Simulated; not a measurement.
Starting structure for a constructed model of the (111) surface of fcc Ag, a layer of Mo in place of the second plane (bottom of the slab: a bare face, its two planes held).

```yaml
crystal:
  lattice:
    - [2.93338, 0.00000, 0.00000]
    - [-1.46669, 2.54038, 0.00000]
    - [0.00000, 0.00000, 28.50000]
  atoms:
    - { symbol: Ag, position: [0.33333, 0.66667, 0.28801] }
    - { symbol: Ag, position: [0.66667, 0.33333, 0.37205] }
    - { symbol: Ag, position: [0.00000, 0.00000, 0.45609] }
    - { symbol: Ag, position: [0.33333, 0.66667, 0.54012] }
    - { symbol: Mo, position: [0.66667, 0.33333, 0.62606] }
    - { symbol: Ag, position: [0.00000, 0.00000, 0.71199] }
```

All values below come from PBE (plane waves to 420 eV, PAW).

Model: 6-atom slab, 12.1 Å thick at the start with caps and adatoms (thin: gaps and levels are the slab's own), 15x15x1 mesh, Fermi-Dirac 0.1 eV, dipole correction, 2 atoms held, the rest relaxed; symmetry of the start imposed; no spin, no spin-orbit, no U. Held atoms (counted from 1): 1, 2.

**Question.** Which atoms move most when this structure relaxes, how far, and what energy is gained?

**Answer.** the energy falls by 0.036 eV. In PBE it lies 0.16 eV a 1x1 cell over the lowest computed structure of the same composition (a layer of Mo in place of the third plane). Moves over a fifth of the largest (Å, atoms counted from 1):

| atom | Δx | Δy | Δz |
|---|---|---|---|
| Ag6 | 0.00 | 0.00 | -0.18 |
| Mo5 | 0.00 | 0.00 | -0.08 |

Path of the relaxation:

```
step  E − E_final (eV)  largest force component (eV/Å)
----  ----------------  ------------------------------
1                0.036                           0.372
2                0.022                           0.423
3                0.000                           0.018
4                0.000                           0.017
```
